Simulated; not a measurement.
Start from MgS in the rock salt structure (space group Fm-3m, No. 225; a = 5.2051 Å). Axes: x, y, z lie along the cube axes.

Structures relaxed with r2SCAN, no SOC, earlier PAW set.

Base:

Simulated powder pattern, Cu Kα1, λ = 1.54056 Å (kinematic, ideal powder, no thermal factors, no anomalous dispersion; the 8 strongest lines at most, above 2 %, up to 2θ = 90°):

```tsv
2θ (°)	I/Imax (%)	hkl
29.70	3.7	(111)
34.43	100	(200)
49.49	66	(220)
61.68	22	(222)
72.59	9.8	(400)
82.88	27	(420)
```

Perturbation: a pure shear with ε_xy = ε_yx = 0.0292; the atoms relax in the strained cell.

After the change:

Simulated powder pattern, Cu Kα1, λ = 1.54056 Å (kinematic, ideal powder, no thermal factors, no anomalous dispersion; the 8 strongest lines at most, above 2 %, up to 2θ = 90°):

```json
[
 {"2θ (°)": "34.43", "d (Å)": "2.603", "I/Imax (%)": "50", "hkl": "(002)"},
 {"2θ (°)": "34.48", "d (Å)": "2.599", "I/Imax (%)": "100", "hkl": "(200)"},
 {"2θ (°)": "47.99", "d (Å)": "1.894", "I/Imax (%)": "18", "hkl": "(220)"},
 {"2θ (°)": "49.52", "d (Å)": "1.839", "I/Imax (%)": "66", "hkl": "(202)"},
 {"2θ (°)": "51.08", "d (Å)": "1.787", "I/Imax (%)": "15", "hkl": "(2 -2 0)"},
 {"2θ (°)": "60.40", "d (Å)": "1.531", "I/Imax (%)": "17", "hkl": "(222)"},
 {"2θ (°)": "63.06", "d (Å)": "1.473", "I/Imax (%)": "15", "hkl": "(2 -2 2)"},
 {"2θ (°)": "82.90", "d (Å)": "1.164", "I/Imax (%)": "14", "hkl": "(204)"}
]
```

The indices refer to the base's conventional cell; one index is shown for lines that coincide. The space group is now Immm (No. 71).

Whether these cells are dynamically stable was not tested.
